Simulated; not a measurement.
A periodic model of amorphous silicon oxide (Si$_{24}$O$_{47}$):

```yaml
crystal:
  lattice:
    - [10.26026, -0.06895, -0.36447]
    - [-0.06895, 10.46160, -0.13448]
    - [-0.36447, -0.13448, 10.04395]
  atoms:
    - { symbol: Si, position: [0.55402, 0.33268, 0.15414] }
    - { symbol: Si, position: [0.88623, 0.65606, 0.51921] }
    - { symbol: Si, position: [0.42918, 0.43646, 0.87798] }
    - { symbol: Si, position: [0.89407, 0.63032, 0.80514] }
    - { symbol: Si, position: [0.99575, 0.85451, 0.13562] }
    - { symbol: Si, position: [0.62456, 0.08122, 0.52810] }
    - { symbol: Si, position: [0.83972, 0.93075, 0.62228] }
    - { symbol: Si, position: [0.93107, 0.47555, 0.03161] }
    - { symbol: Si, position: [0.80293, 0.20858, 0.10949] }
    - { symbol: Si, position: [0.37945, 0.68429, 0.36602] }
    - { symbol: Si, position: [0.35267, 0.96040, 0.87122] }
    - { symbol: Si, position: [0.76028, 0.70380, 0.03959] }
    - { symbol: Si, position: [0.15430, 0.59370, 0.18109] }
    - { symbol: Si, position: [0.56296, 0.34788, 0.61079] }
    - { symbol: Si, position: [0.00305, 0.10504, 0.28503] }
    - { symbol: Si, position: [0.48213, 0.72218, 0.92008] }
    - { symbol: Si, position: [0.14795, 0.52886, 0.46070] }
    - { symbol: Si, position: [0.06555, 0.87579, 0.82033] }
    - { symbol: Si, position: [0.42516, 0.22593, 0.37750] }
    - { symbol: Si, position: [0.17653, 0.22615, 0.50861] }
    - { symbol: Si, position: [0.22692, 0.21105, 0.82678] }
    - { symbol: Si, position: [0.02021, 0.11118, 0.00247] }
    - { symbol: Si, position: [0.57264, 0.89448, 0.71290] }
    - { symbol: Si, position: [0.65100, 0.51556, 0.39563] }
    - { symbol: O, position: [0.78820, 0.70841, 0.88429] }
    - { symbol: O, position: [0.04348, 0.94205, 0.98594] }
    - { symbol: O, position: [0.08150, 0.19140, 0.88665] }
    - { symbol: O, position: [0.60188, 0.70892, 0.03819] }
    - { symbol: O, position: [0.53050, 0.75607, 0.77031] }
    - { symbol: O, position: [0.03759, 0.61141, 0.53607] }
    - { symbol: O, position: [0.42661, 0.27823, 0.22599] }
    - { symbol: O, position: [0.91469, 0.49014, 0.86876] }
    - { symbol: O, position: [0.79169, 0.59522, 0.39671] }
    - { symbol: O, position: [0.20890, 0.18349, 0.66481] }
    - { symbol: O, position: [0.83281, 0.57796, 0.09976] }
    - { symbol: O, position: [0.08189, 0.15151, 0.15268] }
    - { symbol: O, position: [0.87466, 0.81305, 0.52194] }
    - { symbol: O, position: [0.28297, 0.16752, 0.40786] }
    - { symbol: O, position: [0.48190, 0.99375, 0.79355] }
    - { symbol: O, position: [0.85370, 0.15465, 0.25528] }
    - { symbol: O, position: [0.64629, 0.21634, 0.10106] }
    - { symbol: O, position: [0.83961, 0.82723, 0.11316] }
    - { symbol: O, position: [0.01633, 0.94944, 0.26457] }
    - { symbol: O, position: [0.08481, 0.53300, 0.30662] }
    - { symbol: O, position: [0.14965, 0.37885, 0.50934] }
    - { symbol: O, position: [0.43975, 0.33505, 0.49804] }
    - { symbol: O, position: [0.29061, 0.59385, 0.47699] }
    - { symbol: O, position: [0.04688, 0.15112, 0.43639] }
    - { symbol: O, position: [0.51912, 0.40820, 0.75208] }
    - { symbol: O, position: [0.82877, 0.61144, 0.65727] }
    - { symbol: O, position: [0.54675, 0.94714, 0.56104] }
    - { symbol: O, position: [0.21608, 0.90177, 0.79252] }
    - { symbol: O, position: [0.30932, 0.60574, 0.21087] }
    - { symbol: O, position: [0.86077, 0.11094, 0.99528] }
    - { symbol: O, position: [0.61646, 0.20167, 0.63688] }
    - { symbol: O, position: [0.54946, 0.12782, 0.38950] }
    - { symbol: O, position: [0.66719, 0.43314, 0.53509] }
    - { symbol: O, position: [0.64536, 0.41817, 0.26274] }
    - { symbol: O, position: [0.97402, 0.96147, 0.72004] }
    - { symbol: O, position: [0.50707, 0.40367, 0.01858] }
    - { symbol: O, position: [0.78130, 0.04578, 0.52851] }
    - { symbol: O, position: [0.31121, 0.10501, 0.91600] }
    - { symbol: O, position: [0.39491, 0.84385, 0.97138] }
    - { symbol: O, position: [0.39884, 0.58930, 0.89252] }
    - { symbol: O, position: [0.08816, 0.49977, 0.06047] }
    - { symbol: O, position: [0.52648, 0.60577, 0.38657] }
    - { symbol: O, position: [0.09155, 0.73697, 0.14143] }
    - { symbol: O, position: [0.02685, 0.72561, 0.82055] }
    - { symbol: O, position: [0.88047, 0.34016, 0.08078] }
    - { symbol: O, position: [0.73225, 0.90612, 0.73327] }
    - { symbol: O, position: [0.29264, 0.35193, 0.85695] }
```

Methods: PBE, scalar-relativistic without spin-orbit coupling; r2SCAN, scalar-relativistic without spin-orbit coupling; HSE06, scalar-relativistic without spin-orbit coupling. Neutral PBE cell, which sets geometry, pressure and energy: sampling: a 2×2×2 Γ-centred mesh; Fermi-Dirac width 0.02 eV; no spin polarisation. The usual formal charges leave 2 electrons over, so the level spacing at the Fermi energy parts defect or band states and needn't be the band gap. Exact exchange is cut at the faces of this 10 Å cell, which leaves hybrid gaps a finite-size error.

A CHGNet melt-quench gave the starting glass, which DFT then relaxed. O atoms were pushed apart during the dynamics, to hinder bonds among them. The hot cell started wider than the set density and was brought back towards it in steps. It is the lowest in DFT energy of 2 quenches. It is a model cell: composition and starting density were chosen by hand, and all elements were melted together. No dispersion term was used. The quench was far faster than any real one, so the model tends to hold more defects than a real film. Values belong to this one cell and scatter from quench to quench. Volume and shape were free in the relaxation.

Question: Give the pressure, the energy against reference phases and the spacing of the highest filled and lowest empty levels.

Answer: 
```json
{
 "Pressure on a 2×2×2 Γ-centred mesh": "0.02 GPa",
 "Largest force and stress component on that mesh (the relaxation ran on the zone centre alone)": "0.26 eV/Å and 0.1 GPa",
 "Energy relative to alpha cristobalite + silicon (lowest mix at this level among the phases computed, not always the ambient ones)": "0.153 eV/atom",
 "Level spacing at the Fermi energy on a 2×2×2 Γ-centred mesh (PBE)": "1.37 eV",
 "Level spacing at the Fermi energy at the zone centre (PBE)": "1.53 eV",
 "Level spacing at the Fermi energy at the zone centre (r2SCAN)": "1.88 eV",
 "Level spacing at the Fermi energy at the zone centre (HSE06)": "2.51 eV"
}
```

Question: At PBE and the zone centre, how localised are the states just below and above the Fermi level (participation number: the atoms over which a state spreads)?

Answer: The highest filled state is spread over 2.5 atoms' worth, largest on Si10, with weights by element (charge in smoothed Voronoi cells) Si 0.66, O 0.34. The lowest empty state is spread over 40.3 atoms' worth, largest on O26, with weights by element (charge in smoothed Voronoi cells) O 0.65, Si 0.35.

At PBE the levels at the filled edge of the gap are localised (band-tail or defect states).

Cut-offs for bonds: Si-Si 2.60 Å, Si-O 2.02 Å, O-O 1.58 Å. Two cations that share two anions don't count as bonded, nor two that share one unless they lie closer than Si-Si 2.38 Å.

A PBE run started with 1 μB on atoms that lack a bond or may hold spare charge lost its moments; other starts weren't tried.
